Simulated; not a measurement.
```yaml
crystal:
  lattice:
    - [16.00000, 0.00000, 0.00000]
    - [0.00000, 14.50000, 0.00000]
    - [0.00000, 0.00000, 4.62837]
  atoms:
    - { symbol: Ta, position: [0.35676, 0.40691, 0.00000] }
    - { symbol: Ta, position: [0.36190, 0.50000, 0.50000] }
    - { symbol: Ta, position: [0.35676, 0.59309, 0.00000] }
    - { symbol: Ta, position: [0.50000, 0.39622, 0.50000] }
    - { symbol: Ta, position: [0.50000, 0.50000, 0.00000] }
    - { symbol: Ta, position: [0.50000, 0.60378, 0.50000] }
    - { symbol: Ta, position: [0.64324, 0.40691, 0.00000] }
    - { symbol: Ta, position: [0.63810, 0.50000, 0.50000] }
    - { symbol: Ta, position: [0.64324, 0.59309, 0.00000] }
```

These are PBE (plane waves to 420 eV, PAW) values and carry that method's errors. Mesh 1×1×14. No spin polarisation, so a magnetic state wasn't tested. One-dimensional cell, images about 11 Å apart. A model structure. Only distortions within the start's symmetry and period were free. Values not marked SOC lack spin–orbit coupling. Buckling under compression is shut out by symmetry and the short period.

Task: Say what this body is, and give its properties.

Result: Bare Ta wire along [110], 9 atoms a period. An idealised model, cut from the bulk lattice.
* **largest distance between nuclei across the axis**: 5.32 Å
* **energy over the bulk Ta**: +1865 meV/atom
* **PBE gap**: none (under 0.01 eV)
* **crossings of the Fermi level between Γ and the zone edge (49 points)**: 5, each for both spins (ideal conductance 5 × 2e²/h)
* **axial stiffness dF/dε**: 71 nN
